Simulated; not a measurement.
A structure of Zr-slab on WSe2 (a run towards one local minimum of the spacing) (WSe2 trigonal-prismatic (1H); facing atoms over hollows or bridges; layers strained to one cell) off equilibrium:

```yaml
crystal:
  lattice:
    - [3.28548, 0.00000, 0.00000]
    - [-1.64274, 2.84531, 0.00000]
    - [0.00000, 0.00000, 31.94000]
  atoms:
    - { symbol: Se, position: [0.66667, 0.33333, 0.28178] }
    - { symbol: W, position: [0.33333, 0.66667, 0.33438] }
    - { symbol: Se, position: [0.66667, 0.33333, 0.38698] }
    - { symbol: Zr, position: [0.33333, 0.66667, 0.47777] }
    - { symbol: Zr, position: [0.66667, 0.33333, 0.55792] }
    - { symbol: Zr, position: [0.33333, 0.66667, 0.63807] }
    - { symbol: Zr, position: [0.66667, 0.33333, 0.71822] }
```

Level of theory: PBE (plane waves to 420 eV, PAW). No spin–orbit coupling. Its k-point mesh 15×15×1, Fermi–Dirac width 0.05 eV. A dipole correction is on.

What forces act on the atoms (eV/Å, in the order given)?


| atom | Fx | Fy | Fz |
|---|---|---|---|
| Se1 | 0.000 | 0.000 | -0.308 |
| W2 | 0.000 | 0.000 | -0.229 |
| Se3 | 0.000 | 0.000 | 0.935 |
| Zr4 | 0.000 | 0.000 | 0.083 |
| Zr5 | 0.000 | 0.000 | -0.595 |
| Zr6 | 0.000 | 0.000 | 0.648 |
| Zr7 | 0.000 | 0.000 | -0.535 |
